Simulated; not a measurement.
Start of a relaxation of (GaAs)7/(ZnSe)7 zinc blende (110) superlattice on InP:

```
CELL_PARAMETERS angstrom
      4.21475     0.00000     0.00000
      0.00000     5.95575     0.00000
      0.00000     0.00000    27.69395
ATOMIC_POSITIONS crystal
  Ga 0.00000 0.00000 0.00000
  As 0.50000 0.25000 0.00000
  Ga 0.50000 0.50000 0.07154
  As 0.00000 0.75000 0.07154
  Ga 0.00000 0.00000 0.14307
  As 0.50000 0.25000 0.14307
  Ga 0.50000 0.50000 0.21461
  As 0.00000 0.75000 0.21461
  Ga 0.00000 0.00000 0.28615
  As 0.50000 0.25000 0.28615
  Ga 0.50000 0.50000 0.35769
  As 0.00000 0.75000 0.35769
  Ga 0.00000 0.00000 0.42922
  As 0.50000 0.25000 0.42922
  Zn 0.50000 0.50000 0.50065
  Se 0.00000 0.75000 0.50065
  Zn 0.00000 0.00000 0.57197
  Se 0.50000 0.25000 0.57197
  Zn 0.50000 0.50000 0.64329
  Se 0.00000 0.75000 0.64329
  Zn 0.00000 0.00000 0.71461
  Se 0.50000 0.25000 0.71461
  Zn 0.50000 0.50000 0.78593
  Se 0.00000 0.75000 0.78593
  Zn 0.00000 0.00000 0.85725
  Se 0.50000 0.25000 0.85725
  Zn 0.50000 0.50000 0.92857
  Se 0.00000 0.75000 0.92857
```

Computed with PBE (plane waves to 420 eV, PAW). Scalar-relativistic, without spin–orbit coupling. Its k-point mesh 7×5×1, Fermi–Dirac width 0.01 eV.

Held fixed: cell quantities a, b, angles; free forces relaxed under 0.02 eV/Å.

Q: What does it relax into, and how much energy is released?

A: The energy falls by 0.156 eV, and the end has space group Pmm2, which the start had and the run cannot lower.

```
CELL_PARAMETERS angstrom
      4.21475     0.00000     0.00000
      0.00000     5.95575     0.00000
      0.00000     0.00000    27.88702
ATOMIC_POSITIONS crystal
  Ga 0.00000 0.00458 0.00185
  As 0.50000 0.24284 0.99876
  Ga 0.50000 0.49056 0.07102
  As 0.00000 0.73567 0.07104
  Ga 0.00000 0.99255 0.14280
  As 0.50000 0.23741 0.14298
  Ga 0.50000 0.49240 0.21461
  As 0.00000 0.73707 0.21461
  Ga 0.00000 0.99255 0.28642
  As 0.50000 0.23741 0.28624
  Ga 0.50000 0.49056 0.35821
  As 0.00000 0.73567 0.35819
  Ga 0.00000 0.00458 0.42738
  As 0.50000 0.24284 0.43047
  Zn 0.50000 0.50205 0.49968
  Se 0.00000 0.75426 0.50139
  Zn 0.00000 0.01493 0.57262
  Se 0.50000 0.25640 0.57290
  Zn 0.50000 0.51338 0.64372
  Se 0.00000 0.75606 0.64345
  Zn 0.00000 0.01318 0.71461
  Se 0.50000 0.25598 0.71461
  Zn 0.50000 0.51338 0.78550
  Se 0.00000 0.75606 0.78578
  Zn 0.00000 0.01493 0.85660
  Se 0.50000 0.25640 0.85633
  Zn 0.50000 0.50205 0.92955
  Se 0.00000 0.75426 0.92783
```
